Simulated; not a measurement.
Given:

```yaml
crystal:
  lattice:
    - [1.54307, 0.89949, 5.63830]
    - [-1.52817, 0.87369, 5.63830]
    - [-0.01489, -1.77318, 5.63830]
  atoms:
    - { symbol: Cu, position: [0.00000, 0.00000, 0.00000] }
    - { symbol: Rh, position: [0.50000, 0.50000, 0.50000] }
    - { symbol: O, position: [0.89589, 0.88879, 0.89237] }
    - { symbol: O, position: [0.10411, 0.11121, 0.10763] }
```

No spin polarisation.

Level of theory: PBEsol/PAW, spin-orbit coupling left out. k-mesh 12×12×12 (Γ-centred); smearing 0.05 eV (Fermi–Dirac).

Question: Predict the smallest direct gap, pressure, gap character and space group.

Answer: The smallest direct gap is 1.02 eV and the pressure (mean of the normal stresses, compression positive) is 0.00 GPa. The gap character comes out as indirect, k = (0.417, 0.083, -1/3) in the run's primitive reciprocal basis → k = (0.083, 0.417, 0.417) in the run's primitive reciprocal basis. The space group comes out as P-1 (No. 2).

The cells carry an imposed strain or load. Stability against distortions was not tested. No Hubbard U is applied. All final runs are without spin polarisation. The cell was made from CuRhO₂ (space group R-3m, No. 166) by this change: tensor shear ε_xy = +0.84 %.
